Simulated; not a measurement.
# Response to strain in CsSnI3

Base system: CsSnI₃ in the cubic perovskite structure (space group Pm-3m, No. 221; a = 6.031 Å). Axes: x, y, z lie along the cube axes.

Strains are applied to the cell and any free atomic positions relax; under biaxial strain the out-of-plane vector relaxes too.

Method: plane-wave PAW DFT at the LDA level (unnamed code 420 eV), no SOC.

Notes on the quantities. energy relative to the base: free energy F; pressure: mean of the normal stresses, compression positive.

```tsv
case	energy relative to the base	shortest interatomic distance	pressure
base	0 meV/atom	3.015 Å	0.0 GPa
biaxial strain +0.60 %, plane normal [001], relaxed out of plane	+0.5 meV/atom	3.011 Å	-0.2 GPa
biaxial strain +1.20 %, plane normal [001], relaxed out of plane	+2.1 meV/atom	3.008 Å	-0.4 GPa
biaxial strain +1.80 %, plane normal [001], relaxed out of plane	+4.7 meV/atom	3.004 Å	-0.6 GPa
biaxial strain +2.40 %, plane normal [001], relaxed out of plane	+8.2 meV/atom	3.001 Å	-0.8 GPa
```

Stability against distortions was not tested. All final runs are without spin polarisation. Many cubic perovskites are stable only at high temperature; tilts and polar distortions were not tested.
